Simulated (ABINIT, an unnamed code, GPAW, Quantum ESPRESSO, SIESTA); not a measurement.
Code comparison for CsRbMg₆ (Amm2, 8 atoms in the cell)

Self-consistent single point.

```
CsRbMg6
1.0
    5.54927     0.00000     0.00000
    0.00000     3.18567     8.36179
    0.00000    -3.18567     8.36179
Cs Rb Mg
1 1 6
Cartesian
  2.77463   0.00000  11.46301
  2.77463   0.00000   3.08232
  2.77463   1.59972   7.11622
  2.77463  -1.59972   7.11622
  0.00000   1.61590   8.79309
  0.00000  -1.61590   8.79309
  0.00000   0.00000   6.04608
  0.00000   0.00000  14.48413
```

All programs got the same cell, k-point mesh and kind of occupations (in the unnamed code's words: kpoints.mp_grid.grid = 3 3 3; scf.occupations.method = gaussian; scf.occupations.width = 0.0073 Ry); potentials, basis and cutoffs are each program's usual ones.

| code | model | pressure (GPa) | largest force (eV/Å) | k-points | cutoff |
|---|---|---|---|---|---|
| unnamed code | PBEsol, PAW files made with PBE | -0.79 | 0.096 | 8 | default |
| GPAW | PBEsol, GPAW PAW datasets PBEsol (made by gpaw-setup) | -0.78 | 0.098 | 8 | 850 eV |
| SIESTA | GGA PBEsol, numerical atomic orbitals DZP, PseudoDojo PBEsol standard norm-conserving potentials (rewritten from UPF to PSML) | -0.18 | 0.269 | 14 | grid 350 Ry |
| ABINIT | PBEsol, norm-conserving pseudopotentials (PseudoDojo nc-sr-04 PBEsol standard) | -0.79 | 0.099 | 8 | 84 Ry |
| Quantum ESPRESSO | PBEsol, GBRV 1.5 ultrasoft (PBESOL) pseudopotentials | -0.79 | 0.096 | 8 | 40 Ry |

Size of the force on each atom (eV/Å): Sizes of forces hide their directions.

| code | Cs1 | Rb2 | Mg3 | Mg4 | Mg5 | Mg6 | Mg7 | Mg8 |
|---|---|---|---|---|---|---|---|---|
| unnamed code | 0.017 | 0.019 | 0.015 | 0.015 | 0.096 | 0.096 | 0.023 | 0.094 |
| GPAW | 0.017 | 0.019 | 0.016 | 0.016 | 0.098 | 0.098 | 0.024 | 0.096 |
| SIESTA | 0.043 | 0.012 | 0.027 | 0.027 | 0.212 | 0.212 | 0.099 | 0.269 |
| ABINIT | 0.020 | 0.016 | 0.014 | 0.014 | 0.097 | 0.097 | 0.029 | 0.099 |
| Quantum ESPRESSO | 0.017 | 0.019 | 0.015 | 0.015 | 0.096 | 0.096 | 0.023 | 0.093 |

The spread over the programs that give each value: pressure within 0.61 GPa; largest force within 0.173 eV/Å.

The starting cell comes from a database of computed structures (which also holds hypothetical and non-ambient phases and stackings), without a prior relaxation at this level. On the unnamed code's run: Without a gap this mesh is coarse (it stands for a supercell whose shortest vector is 17 Å).

Why do the programs differ, and what cannot be compared?

Differences of this kind can come from the potentials, where these differ, and from what each basis and cutoff leave unconverged. The zero of total energies and Fermi levels follows the potentials and each program's conventions, so they are not compared here. SIESTA uses small atom-centred bases, whose incompleteness enters pressures, forces and empty levels differently from a plane-wave cutoff. The unnamed code's pressure is given at a fixed set of plane waves, as the other plane-wave codes print theirs. The unnamed code's smearing width was typed in Ry to four decimals, so it matches the others to a few per cent. The programs reduce the same mesh by symmetry to different extents, which changes the work and not the result. In the force vectors, SIESTA (by 0.174) lies more than 0.08 eV/Å from the median of the plane-wave programs.

The shared mesh is coarse (it stands for a supercell whose shortest vector is 17 Å), so the values are not converged in it.

Left out of this page: CP2K (unsound by tests on forces, stress, charge or solver warnings); FLEUR (stopped by limits of time or memory).

The unnamed code is a program for electronic structure.

Keys are those of the unnamed code.
